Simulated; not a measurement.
Step 3 of a relaxation of a melt-quenched model of amorphous Hf$_{18}$O$_{36}$Cu. It is a model cell: composition and starting density were chosen by hand, and all elements were melted together.

```
CELL_PARAMETERS angstrom
      8.92138     0.00000     0.00000
      0.00000     8.92138     0.00000
      0.00000     0.00000     8.92138
ATOMIC_POSITIONS crystal
  Hf 0.84974 0.34184 0.25624
  Hf 0.12445 0.13091 0.20910
  Hf 0.71004 0.03142 0.05742
  Hf 0.31670 0.64367 0.85913
  Hf 0.75743 0.74280 0.34834
  Hf 0.43055 0.61089 0.48329
  Hf 0.38538 0.83346 0.21232
  Hf 0.04250 0.94675 0.85936
  Hf 0.05578 0.70309 0.18345
  Hf 0.75702 0.09245 0.61999
  Hf 0.47230 0.22221 0.31433
  Hf 0.38432 0.01322 0.61588
  Hf 0.17834 0.33285 0.53565
  Hf 0.96421 0.51189 0.83640
  Hf 0.69300 0.75049 0.71803
  Hf 0.10143 0.78689 0.55993
  Hf 0.32133 0.27216 0.92647
  Hf 0.66212 0.37058 0.95055
  O  0.45384 0.46035 0.91217
  O  0.00403 0.37158 0.66624
  O  0.80369 0.22869 0.44747
  O  0.06712 0.31983 0.33730
  O  0.54573 0.12758 0.50941
  O  0.00604 0.00354 0.64228
  O  0.33306 0.83589 0.46895
  O  0.21305 0.57676 0.59098
  O  0.26054 0.12099 0.41417
  O  0.67376 0.59897 0.52548
  O  0.93815 0.70107 0.68907
  O  0.73275 0.26762 0.76219
  O  0.53035 0.01211 0.21771
  O  0.88951 0.39887 0.02534
  O  0.47429 0.66905 0.70026
  O  0.24575 0.63767 0.26503
  O  0.62428 0.34581 0.19770
  O  0.29375 0.20741 0.70389
  O  0.78814 0.83637 0.14555
  O  0.89281 0.12100 0.16987
  O  0.81232 0.94929 0.86134
  O  0.39202 0.39435 0.44718
  O  0.56433 0.95029 0.73090
  O  0.23368 0.86028 0.74982
  O  0.73825 0.58686 0.87064
  O  0.98966 0.81554 0.37366
  O  0.88965 0.56818 0.27679
  O  0.13419 0.12120 0.96426
  O  0.17810 0.45986 0.91005
  O  0.53956 0.69115 0.29611
  O  0.06831 0.72190 0.95225
  O  0.16992 0.91112 0.17176
  O  0.41310 0.77204 0.00562
  O  0.30607 0.25517 0.15553
  O  0.52774 0.17032 0.96126
  O  0.74325 0.88012 0.52483
  Cu 0.74221 0.40494 0.58261
```

Level of theory: PBE, scalar-relativistic without spin-orbit coupling (plane waves to 420 eV, PAW). Sampling: the zone centre alone; Fermi-Dirac width 0.02 eV; collinear spin, started from a total moment of 1 μB (at the end a net moment of 1.0 μB).

### Question
Give the forces on the atoms.

### Answer

```json
[
 {"atom": "Hf1", "Fx": "0.05", "Fy": "0.06", "Fz": "-0.07"},
 {"atom": "Hf2", "Fx": "-0.08", "Fy": "-0.14", "Fz": "0.15"},
 {"atom": "Hf3", "Fx": "-0.31", "Fy": "-0.11", "Fz": "-0.19"},
 {"atom": "Hf4", "Fx": "-0.07", "Fy": "0.06", "Fz": "0.04"},
 {"atom": "Hf5", "Fx": "0.09", "Fy": "0.10", "Fz": "-0.25"},
 {"atom": "Hf6", "Fx": "0.09", "Fy": "0.07", "Fz": "0.00"},
 {"atom": "Hf7", "Fx": "-0.04", "Fy": "0.03", "Fz": "0.00"},
 {"atom": "Hf8", "Fx": "0.05", "Fy": "-0.08", "Fz": "-0.06"},
 {"atom": "Hf9", "Fx": "-0.02", "Fy": "-0.01", "Fz": "0.06"},
 {"atom": "Hf10", "Fx": "0.03", "Fy": "-0.07", "Fz": "-0.15"},
 {"atom": "Hf11", "Fx": "-0.08", "Fy": "0.01", "Fz": "-0.01"},
 {"atom": "Hf12", "Fx": "-0.05", "Fy": "0.02", "Fz": "0.03"},
 {"atom": "Hf13", "Fx": "0.04", "Fy": "0.05", "Fz": "0.01"},
 {"atom": "Hf14", "Fx": "0.11", "Fy": "0.08", "Fz": "-0.03"},
 {"atom": "Hf15", "Fx": "-0.03", "Fy": "0.02", "Fz": "-0.04"},
 {"atom": "Hf16", "Fx": "0.07", "Fy": "0.03", "Fz": "-0.08"},
 {"atom": "Hf17", "Fx": "0.03", "Fy": "-0.11", "Fz": "-0.01"},
 {"atom": "Hf18", "Fx": "0.03", "Fy": "0.12", "Fz": "-0.22"},
 {"atom": "O19", "Fx": "0.10", "Fy": "-0.08", "Fz": "0.05"},
 {"atom": "O20", "Fx": "-0.13", "Fy": "0.03", "Fz": "0.07"},
 {"atom": "O21", "Fx": "-0.09", "Fy": "-0.02", "Fz": "0.09"},
 {"atom": "O22", "Fx": "-0.06", "Fy": "0.03", "Fz": "-0.07"},
 {"atom": "O23", "Fx": "0.07", "Fy": "-0.05", "Fz": "0.05"},
 {"atom": "O24", "Fx": "0.01", "Fy": "-0.05", "Fz": "0.03"},
 {"atom": "O25", "Fx": "-0.06", "Fy": "-0.07", "Fz": "-0.02"},
 {"atom": "O26", "Fx": "-0.04", "Fy": "0.00", "Fz": "0.01"},
 {"atom": "O27", "Fx": "-0.02", "Fy": "0.01", "Fz": "-0.06"},
 {"atom": "O28", "Fx": "-0.04", "Fy": "-0.13", "Fz": "0.18"},
 {"atom": "O29", "Fx": "-0.03", "Fy": "-0.07", "Fz": "0.09"},
 {"atom": "O30", "Fx": "-0.14", "Fy": "0.00", "Fz": "0.28"},
 {"atom": "O31", "Fx": "0.08", "Fy": "0.03", "Fz": "0.00"},
 {"atom": "O32", "Fx": "-0.12", "Fy": "-0.05", "Fz": "0.05"},
 {"atom": "O33", "Fx": "0.02", "Fy": "-0.01", "Fz": "-0.01"},
 {"atom": "O34", "Fx": "-0.02", "Fy": "-0.03", "Fz": "-0.05"},
 {"atom": "O35", "Fx": "0.08", "Fy": "0.03", "Fz": "-0.03"},
 {"atom": "O36", "Fx": "-0.02", "Fy": "-0.01", "Fz": "-0.01"},
 {"atom": "O37", "Fx": "0.05", "Fy": "-0.09", "Fz": "0.15"},
 {"atom": "O38", "Fx": "0.18", "Fy": "0.13", "Fz": "0.00"},
 {"atom": "O39", "Fx": "-0.06", "Fy": "0.10", "Fz": "0.12"},
 {"atom": "O40", "Fx": "0.02", "Fy": "-0.04", "Fz": "-0.02"},
 {"atom": "O41", "Fx": "0.02", "Fy": "0.01", "Fz": "0.04"},
 {"atom": "O42", "Fx": "0.02", "Fy": "0.01", "Fz": "0.03"},
 {"atom": "O43", "Fx": "0.09", "Fy": "-0.14", "Fz": "-0.02"},
 {"atom": "O44", "Fx": "0.01", "Fy": "0.00", "Fz": "0.05"},
 {"atom": "O45", "Fx": "-0.05", "Fy": "-0.07", "Fz": "0.03"},
 {"atom": "O46", "Fx": "-0.05", "Fy": "0.05", "Fz": "0.01"},
 {"atom": "O47", "Fx": "-0.11", "Fy": "0.02", "Fz": "-0.10"},
 {"atom": "O48", "Fx": "-0.02", "Fy": "-0.04", "Fz": "0.02"},
 {"atom": "O49", "Fx": "0.05", "Fy": "-0.02", "Fz": "-0.01"},
 {"atom": "O50", "Fx": "0.08", "Fy": "0.02", "Fz": "-0.02"},
 {"atom": "O51", "Fx": "0.05", "Fy": "0.00", "Fz": "0.01"},
 {"atom": "O52", "Fx": "0.05", "Fy": "0.10", "Fz": "-0.02"},
 {"atom": "O53", "Fx": "0.10", "Fy": "0.04", "Fz": "0.05"},
 {"atom": "O54", "Fx": "-0.03", "Fy": "0.04", "Fz": "0.10"},
 {"atom": "Cu55", "Fx": "0.10", "Fy": "0.15", "Fz": "-0.22"}
]
```
(forces in eV/Å)
